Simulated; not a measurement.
Worked example: self-consistent single point of graphite (C, 4 atoms in the cell; P3m1, since one atom is displaced) in the unnamed code.

Method: PBEsol, default PAW files made with PBE (plane waves; the unnamed code). No dispersion correction is included, so the attraction between the layers is poorly described.

The change in words: lattice scaled by 0.98; kpoints.mp_grid.grid: 15 15 5 → 36 36 12; scf.occupations.width: 0.1 eV → 0.05 eV. Reference geometry:
```xyz
4
Lattice="1.2337 -2.1368 0.0000 1.2337 2.1368 0.0000 0.0000 0.0000 6.7301" Properties=species:S:1:pos:R:3 pbc="T T T"
C      0.0000     0.0000     1.7325
C      0.0000     0.0000     5.0476
C      1.2337     0.7123     1.6825
C      1.2337    -0.7123     5.0476
```

Reference input (self-consistent single point, DFT, PBEsol, plane waves, default PAW files made with PBE): basis.ecutwfc = 420 eV; kpoints.mp_grid.grid = 15 15 5; hamiltonian.xc = pbesol; hamiltonian.pseudopotentials = {kind: paw} (the program's default PAW files); scf.occupations.method = gaussian; scf.occupations.width = 0.1 eV. This run's input differs from it in these lines:

Unnamed-code input:
```diff
@@ -2,10 +2,10 @@
   lattice:
-    - [1.23369000, -2.13681400, 0.00000000]
-    - [1.23369000, 2.13681400, 0.00000000]
-    - [0.00000000, 0.00000000, 6.73013000]
+    - [1.20901600, -2.09407800, 0.00000000]
+    - [1.20901600, 2.09407800, 0.00000000]
+    - [0.00000000, 0.00000000, 6.59552700]
   atoms:
-    - { symbol: C, position_ang: [0.00000000, 0.00000000, 1.73253064] }
-    - { symbol: C, position_ang: [0.00000000, 0.00000000, 5.04759750] }
-    - { symbol: C, position_ang: [1.23369000, 0.71227276, 1.68253250] }
-    - { symbol: C, position_ang: [1.23369000, -0.71227276, 5.04759750] }
+    - { symbol: C, position_ang: [0.00000000, 0.00000000, 1.69787992] }
+    - { symbol: C, position_ang: [0.00000000, 0.00000000, 4.94664525] }
+    - { symbol: C, position_ang: [1.20901600, 0.69802740, 1.64888175] }
+    - { symbol: C, position_ang: [1.20901600, -0.69802740, 4.94664525] }
 basis:
@@ -14,3 +14,3 @@
   mp_grid:
-    grid: [15, 15, 5]
+    grid: [36, 36, 12]
 hamiltonian:
@@ -22,3 +22,3 @@
     method: gaussian
-    width: 0.1
+    width: 0.05
 output:
```

Output, abridged:

```
SCF iter   1: F=—  HF=-986.649734 eV  |F-HF|=—  |Δ(HF+E_count)|=         —  Δρ=3.81e-3  dr2=3.77e-3  ethr=1.77e-3  ⟨swp⟩=6.1  Hψ=95550  notcnv=0
all-band conjugate gradients solve this SCF's bands
preconditioner: auto → none
SCF iter   2: F=—  HF=-986.649793 eV  |F-HF|=—  |Δ(HF+E_count)|=   5.89e-5  Δρ=2.17e-3  dr2=1.50e-3  ethr=2.36e-5  ⟨swp⟩=1.7  Hψ=33984  notcnv=0
SCF iter   3: F=—  HF=-986.649731 eV  |F-HF|=—  |Δ(HF+E_count)|=   6.15e-5  Δρ=2.31e-4  dr2=1.63e-5  ethr=9.36e-6  ⟨swp⟩=2.1  Hψ=29755  notcnv=0
SCF iter   4: F=—  HF=-986.649744 eV  |F-HF|=—  |Δ(HF+E_count)|=   1.31e-5  Δρ=1.33e-4  dr2=2.80e-5  ethr=1.02e-7  ⟨swp⟩=2.5  Hψ=31938  notcnv=0
SCF iter   5: F=—  HF=-986.649737 eV  |F-HF|=—  |Δ(HF+E_count)|=   7.55e-6  Δρ=3.01e-5  dr2=5.99e-7  ethr=1.02e-7  ⟨swp⟩=2.1  Hψ=23884  notcnv=0
SCF iter   6: F=-986.649736 eV  HF=-986.649736 eV  |F-HF|=6.30e-10  |Δ(HF+E_count)|=   1.28e-7  Δρ=7.18e-6  dr2=6.80e-9  ethr=6.25e-10  ⟨swp⟩=6.1  Hψ=86775  notcnv=0
SCF 1 converged in 6 iterations: F = -986.649736 eV  dr2 = 6.80e-9
Free energy (F): -986.649736 eV
Internal energy: -986.649656 eV  (E = F + TS)
E sigma→0 (E₀):  -986.649696 eV
Entropy (-TS):   -0.000081 eV (-0.020 meV/atom)
Fermi energy:    7.518788 eV
--- Forces (eV/Å), atoms counted from 1 ---
  atom   1  C     -0.00000000    -0.00000000    -0.81262830
  atom   2  C      0.00000000     0.00000000     0.00071750
  atom   3  C      0.00000000     0.00000000     0.79883564
  atom   4  C      0.00000000     0.00000000     0.01301284
--- Stress (GPa, compression-positive) ---
       22.851336      -0.000000      -0.000000
        0.000000      22.851336       0.000000
       -0.000000      -0.000000       1.694183
  P = ⅓ Tr σ = 15.7990 GPa (157.990 kbar)
  The stress holds the Pulay correction. Without it, at fixed plane waves, as pw.x and ABINIT print it: P = 15.2373 GPa
```

The run converged in 6 iterations. Against the reference run the free energy goes up by 19.6 meV/atom, the pressure goes from -2.58 to 15.80 GPa and the largest force goes from 0.839 to 0.813 eV/Å.

The starting cell has typed, rounded lattice constants, without a prior relaxation at this level. Its lattice was rescaled by up to half a per cent. One atom was moved a little off its site on purpose. For this run, on top of that: lattice scaled by 0.98. With a pressure of about 16 GPa the cell is away from its equilibrium volume at this level. The unnamed code's pressure includes its estimate of the finite-basis (Pulay) stress. Without the estimate this run gives 15.24 GPa.

Cost on one core of a shared machine: roughly 40 s.
